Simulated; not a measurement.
CdGa2Te4, response to strain

The parent structure is CdGa2Te4 (space group I-4, No. 82; a = 6.1049 Å, c = 11.7879 Å).

Strains are applied to the cell and any free atomic positions relax.

Computed with plane-wave PAW DFT at the PBEsol level (unnamed code 420 eV), scalar-relativistic without spin-orbit coupling.

Notes on the quantities. energy relative to the base: free energy F.

| change | energy relative to the base | volume per atom | width of the top valence band |
|---|---|---|---|
| base | 0 meV/atom | 31.38 Å³ | 1.05 eV |
| isotropic strain −3.00 % | ___ | 28.64 Å³ | ___ |
| isotropic strain −2.25 % | +15 meV/atom | 29.31 Å³ | 1.26 eV |
| isotropic strain −1.50 % | +6.5 meV/atom | 29.99 Å³ | 1.19 eV |
| isotropic strain −0.75 % | +1.6 meV/atom | 30.68 Å³ | 1.12 eV |

What belongs in the blanks?


- isotropic strain −3.00 %, energy relative to the base: +28 meV/atom
- isotropic strain −3.00 %, width of the top valence band: 1.32 eV

Spin-orbit coupling, missing from the scalar runs, can matter with Te. The levels and masses belong to the bands next to the band gap. Whether these cells are dynamically stable was not tested.
